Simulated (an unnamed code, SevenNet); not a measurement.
For Si (P6₃/mmc, No. 194, 4 atoms in the cell; start mp-165; another form than the element's usual one), the machine-learned potential SevenNet-l3i5 (trained on PBE and PBE+U data) gives:

| Quantity | Value |
|---|---|
| lattice parameter a | 3.852 Å |
| lattice parameter c | 6.357 Å |

Problem. What does r²SCAN (plane waves, PAW; the unnamed code) give for the same quantities?

Solution. 
- lattice constant a: 3.832 Å (falls by 0.5 %)
- lattice parameter c: 6.342 Å (falls by 0.2 %)

Changes are worked out from the printed values.

Unless a cell is named, each level is at its own relaxed cell (SevenNet-l3i5 20.43, r²SCAN 20.16 Å³/atom).

Caveats: the relaxation could not lower the start's symmetry, so the cell can be a saddle point above a distorted one (SevenNet-l3i5). The unnamed code's density-functional and Hartree–Fock values are scalar-relativistic unless marked +SOC, with PAW data made under PBE.

A start named mp-… is a Materials Project structure, which need not be a measured phase.
